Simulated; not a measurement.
One structure in several materials: (110) film, 10 layers, bare. Model cells with vacuum, each cut from its own PBE crystal and relaxed in the symmetry of the start; in-plane lattice held, smallest surface cell. Spin was allowed only where a name says so.

Candidates: SrO (rock salt); LiCl (rock salt); LiF (rock salt); CaO (rock salt). Spin-orbit coupling is left out.

Rank these by gap (lowest first), as PBE gives it.

SrO (rock salt) (1.8 eV), CaO (rock salt) (2.2 eV), LiCl (rock salt) (5.2 eV), LiF (rock salt) (6.1 eV)
